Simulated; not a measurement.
## A computed series for WC: response to strain

Take WC (space group P-6m2, No. 187; a = 2.9225 Å, c = 2.8462 Å; relaxed with 0.1 eV smearing) as the base. Axes: x lies along a and z along c of the hexagonal cell.

Strains are applied to the cell and any free atomic positions relax; under biaxial strain the out-of-plane vector relaxes too; under stress the whole cell relaxes.

The values are results of PBE, PAW, 420 eV (no spin-orbit coupling), not measurements.

Notes on the quantities. pressure: mean of the normal stresses, compression positive.

| change | pressure | shortest interatomic distance |
|---|---|---|
| base | 0.0 GPa | 2.207 Å |
| biaxial strain −2.07 %, plane normal [001], relaxed out of plane | ___ | 2.188 Å |
| biaxial strain −1.94 %, plane normal [001], relaxed out of plane | 12.2 GPa | 2.189 Å |
| biaxial strain −1.50 %, plane normal [001], relaxed out of plane | 9.2 GPa | 2.193 Å |
| isotropic strain −3.88 % | 58.8 GPa | 2.122 Å |
| isotropic strain −3.67 % | 54.8 GPa | 2.126 Å |
| isotropic strain −0.89 % | ___ | 2.188 Å |
| isotropic strain +1.75 % | -18.0 GPa | 2.246 Å |
| uniaxial strain ε_yy = −2.01 % | 7.8 GPa | 2.187 Å |
| uniaxial stress, 5 GPa tension along x | – | 2.206 Å |

Q: What belongs in the blanks?

A: 
- biaxial strain −2.07 %, plane normal [001], relaxed out of plane, pressure: 13.1 GPa
- isotropic strain −0.89 %, pressure: 11.0 GPa

Stability under load was not tested beyond the relaxation. All final runs are without spin polarisation.
